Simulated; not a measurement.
# Short convergence ladders for Mg₂Pd (I4/mmm, 3 atoms in the cell)

```xyz
3
Lattice="-1.6281 1.6281 5.0653 1.6281 -1.6281 5.0653 1.6281 1.6281 -5.0653" Properties=species:S:1:pos:R:3 pbc="T T T"
Mg     0.0000     0.0000     6.5567
Mg     0.0000     0.0000     3.5739
Pd     0.0000     0.0000     0.0000
```

Base method: LDA (PW92), default PAW files made with PBE (plane waves).

Base settings: basis.ecutwfc = 420 eV; kpoints.mp_grid.grid = 14 14 14; hamiltonian.xc = lda; hamiltonian.pseudopotentials = {kind: paw} (the program's default PAW files); scf.occupations.method = fermi_dirac; scf.occupations.width = 0.1 eV.

Core times come from one kind of shared machine, to one figure; runs under 30 s give none.

**Zone-centre phonons against the cutoff**

In this ladder: phonons.method = dfpt.

The mesh stays at the base's, so the ladder's end is converged at best in this setting alone.

Frequencies are those of the unrelaxed cell, without the LO-TO term of polar crystals.

Only quantities that move along the ladder and can be compared are tabulated.

| basis.ecutwfc | highest zone-centre frequency (cm⁻¹) | lowest optical frequency (cm⁻¹) | core time / last (rough) |
|---|---|---|---|
| 210 eV | 271.7 | 92.8 | 0.3 |
| 250 eV | 291.5 | 161.6 | 0.3 |
| 295 eV | 288.1 | 150.8 | 0.4 |
| 420 eV | 289.2 | 153.8 | 0.7 |
| 505 eV | 289.2 | 153.8 | 1 |

Coarsest basis.ecutwfc that holds the highest zone-centre frequency within 2 cm⁻¹ of the last step, with all finer ones: 295 eV, at about 0.4 of the last step's time; the step before is off by 2.3 cm⁻¹.

Coarsest basis.ecutwfc that holds the lowest optical frequency within 5 cm⁻¹ of the last step, with all finer ones: 295 eV, at about 0.4 of the last step's time; the step before is off by 7.8 cm⁻¹.

**Zone-centre phonons against the mesh**

In this ladder: phonons.method = dfpt.

Frequencies are those of the unrelaxed cell, without the LO-TO term of polar crystals.

Only quantities that move along the ladder and can be compared are tabulated.

```csv
kpoints.mp_grid.grid,highest zone-centre frequency (cm⁻¹),lowest optical frequency (cm⁻¹),core time / last (rough)
4 4 4,272.9,152.0,–
6 6 6,286.5,153.3,0.04
9 9 9,286.2,154.0,0.1
17 17 17,290.0,153.8,1
```

Coarsest kpoints.mp_grid.grid that holds the lowest optical frequency within 1 cm⁻¹ of the last step, with all finer ones: 6 6 6, at about 0.04 of the last step's time; the step before is off by 1.7 cm⁻¹.

Coarsest kpoints.mp_grid.grid that holds the highest zone-centre frequency within 10 cm⁻¹ of the last step, with all finer ones: 6 6 6, at about 0.04 of the last step's time; the step before is off by 17 cm⁻¹.

**The force threshold of a relaxation**

On Mg2Pd (I4mm, 3 atoms in the cell): one atom moved by 0.15 angstrom.

In this ladder: relax = atoms.

The mesh stays at the base's, so the ladder's end is converged at best in this setting alone.

Only quantities that move along the ladder and can be compared are tabulated.

```tsv
relax.f_tol	free energy less the last step's (meV/atom)	largest force left (eV/Å)	relaxation steps	core time / last (rough)
0.2 eV/Å	0.25	0.0752	3	0.6
0.1 eV/Å	0.25	0.0753	4	0.7
0.05 eV/Å	0.00	0.0010	4	1
0.02 eV/Å	0.00	0.0007	4	0.7
0.005 eV/Å	0.00	0.0008	5	1
0.001 eV/Å	0.00	0.0004	6	1
```

Coarsest relax.f_tol that holds the free energy within 0.05 meV/atom of the last step, with all finer ones: 0.05 eV/Å; the step before is off by 0.25 meV/atom.

Coarsest relax.f_tol that holds the largest force left within 0.01 eV/Å of the last step, with all finer ones: 0.05 eV/Å; the step before is off by 0.075 eV/Å.

Two neighbours can agree and both be off: 0.2 eV/Å and 0.1 eV/Å differ by 0.00 meV/atom in the free energy, yet lie about 0.25 meV/atom from the last step.

On the base run: the starting cell comes from a database of computed structures (which also holds hypothetical and non-ambient phases and stackings), without a prior relaxation at this level. Its lattice was rescaled by up to half a per cent. Spin polarisation is off. In the base run, with a pressure of about -5 GPa the cell is away from its equilibrium volume at this level.

Keys are those of the program.
